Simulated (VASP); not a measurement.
## InAs: energy against the displacement of an atom

InAs (zinc blende, F-43m, 27.434 Å³/atom and stress up to 0.01 GPa in the relaxed cell, cube axes along x, y and z) under a displacement u of the As atom at (1.508, 1.508, 1.508) Å, one of 2 in the cell, and of all its periodic images, along (0, 0, 1). LDA in VASP (plane waves, PAW), 480 eV, 10×10×10 Γ-centred mesh, Methfessel-Paxton smearing 0.10 eV; the cell and the other atoms are held.

Here q stands for square of the displacement and y for E less E0.

```csv
square of the displacement (Å²),E less E0 (meV/cell)
0.0000,0.0
0.0004,1.5
0.0016,6.1
0.0049,18.8
0.0324,?
```

Fit y of the 4 rows that show it with a straight line. Means: q 0.0017250, y 6.60. About the means, the sum of products is 0.056940 and the sum of squares of q is 1.4827e-5; the slope is their ratio. Least squares gives y = -0.02 + 3840·q. Residuals (row less fit): 0.02, -0.02, -0.02, 0.00; standard error 0.02 (degrees of freedom: 2). By symmetry the energy is the same for u and −u. Twice the slope is the force constant of this zone-centre displacement, 7.68 ± 0.01 eV/Å².

### Question
Predict the withheld y at q = 0.0324 from the fit, and compare with the calculation.

### Answer
y = -0.02 + 3840 × 0.0324 = 124.40 meV/cell. The calculation gives 123.5 meV/cell, 0.90 meV/cell below the prediction (0.7 % of the range of y in the table). The row lies outside the fitted rows, so this is an extrapolation. The scatter of the fitted rows lies at the last printed digit.

A polynomial of degree 2 through the 6 other runs of the series gives 123.6 there, so most of the miss is curvature that the fit leaves out. This level leaves no gap over 0.05 eV at displacement 0.000, 0.020 Å. Rows are the converged runs of the series near zero and its far end, less any whose ions stayed unrelaxed beside relaxed ones; series whose fitted rows scatter by over a few per cent of the range, as at a crossing or softening among them, aren't shown in this form. Most that stay on the fit to the last digits aren't either.
